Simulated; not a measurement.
## Gap of a stack of sheets at several levels: stacks of three to six sheets

On the PBE+D3(BJ) geometry and on sampled points. Materials are held in the type, stacking or cell named, stable or not, often strained; cubic perovskites are untilted by symmetry. Rows are the cases that had run and converged at both levels, not a random draw. Left out are close starts of contacts and stacks whose levels ran on geometries that differ and some materials kept out of this collection; a table shows part of the rows.

Plane-wave PAW runs of the program at 420 eV; SOC marks spin–orbit coupling, which the other levels lack. Gaps depend on how the sheets are stacked: parallel and unshifted in (3), (5) and (7); parallel with a shift of (1/3, 2/3) in (8); antiparallel and unshifted in (4); antiparallel with a shift of (1/3, 2/3) in (1) and (6), and of (2/3, 1/3) in (2). Antiparallel neighbours are rotated by half a turn in the plane, not flipped over, so S faces the same way in every sheet of (2). For (9) to (12) the stacking isn't given. These are levels of theory set side by side, not measurements.

```csv
system,PBE (eV),PBE+SOC
(1) GaN-ML on GaN-ML on GaN-ML on GaN-ML (8 atoms),1.29,?
(2) MoSSe on MoSSe on MoSSe (9 atoms),0.27,?
(3) WSSe on WSSe on WSSe (9 atoms),0.43,0.10
(4) InSe on InSe on InSe (12 atoms),0.85,0.84
(5) MoTe2 on MoTe2 on MoTe2 (9 atoms),1.05,0.91
(6) PtS2 on PtS2 on PtS2 (9 atoms),0.95,?
(7) GaN-ML on GaN-ML on GaN-ML (6 atoms),1.45,?
(8) GaN-ML on GaN-ML on GaN-ML (6 atoms),1.10,1.09
(9) arsenene on arsenene on arsenene on arsenene (8 atoms),0.00,0.00
(10) ZnO-ML on ZnO-ML on ZnO-ML (6 atoms),0.31,?
(11) WSe2 on WSe2 on WSe2 (9 atoms),1.22,1.14
(12) MgI2 on MgI2 on MgI2 (9 atoms),3.50,?
```

Problem. Some entries are withheld; supply them.

Solution. 
- (1) GaN-ML on GaN-ML on GaN-ML on GaN-ML (8 atoms), PBE+SOC: 1.29
- (2) MoSSe on MoSSe on MoSSe (9 atoms), PBE+SOC: 0.25
- (6) PtS2 on PtS2 on PtS2 (9 atoms), PBE+SOC: 0.96
- (7) GaN-ML on GaN-ML on GaN-ML (6 atoms), PBE+SOC: 1.45
- (10) ZnO-ML on ZnO-ML on ZnO-ML (6 atoms), PBE+SOC: 0.27
- (12) MgI2 on MgI2 on MgI2 (9 atoms), PBE+SOC: 3.14
